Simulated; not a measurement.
# ZnGeAs2, response to strain

The reference is ZnGeAs₂ in the chalcopyrite structure (space group I-42d, No. 122).

```xyz
8
Lattice="-2.8275 2.8275 5.5937 2.8275 -2.8275 5.5937 2.8275 2.8275 -5.5937" Properties=species:S:1:pos:R:3 pbc="T T T"
As     1.4063     1.4137     1.3984
As    -1.4137     1.4211     4.1952
As     1.4211     1.4137     6.9921
As     4.2412     1.4063    -1.3984
Ge     0.0000     0.0000     5.5937
Ge     2.8275     0.0000     2.7968
Zn     0.0000     0.0000     0.0000
Zn     0.0000     2.8275     2.7968
```

Cartesian axes are those of the cell as printed.

Strains are applied to the cell and any free atomic positions relax; under biaxial strain the out-of-plane vector relaxes too.

Computed with Kohn–Sham DFT with the PBEsol functional, run with PAW and 420 eV plane waves, no spin-orbit coupling.

Notes on the quantities. pressure: mean of the normal stresses, compression positive.

```json
[
 {"case": "base", "pressure": "0.01 GPa", "out-of-plane strain": "–"},
 {"case": "biaxial strain −3.00 %, plane normal [001], relaxed out of plane", "pressure": "2.39 GPa", "out-of-plane strain": "+2.85 %"},
 {"case": "biaxial strain −2.25 %, plane normal [001], relaxed out of plane", "pressure": "1.74 GPa", "out-of-plane strain": "+2.15 %"},
 {"case": "biaxial strain −1.50 %, plane normal [001], relaxed out of plane", "pressure": "___", "out-of-plane strain": "___"},
 {"case": "biaxial strain −0.75 %, plane normal [001], relaxed out of plane", "pressure": "0.55 GPa", "out-of-plane strain": "+0.73 %"}
]
```

Problem. Fill in the withheld entries from the trend.

Solution. 
- biaxial strain −1.50 %, plane normal [001], relaxed out of plane, pressure: 1.13 GPa
- biaxial strain −1.50 %, plane normal [001], relaxed out of plane, out-of-plane strain: +1.44 %

No phonon test of stability was made.
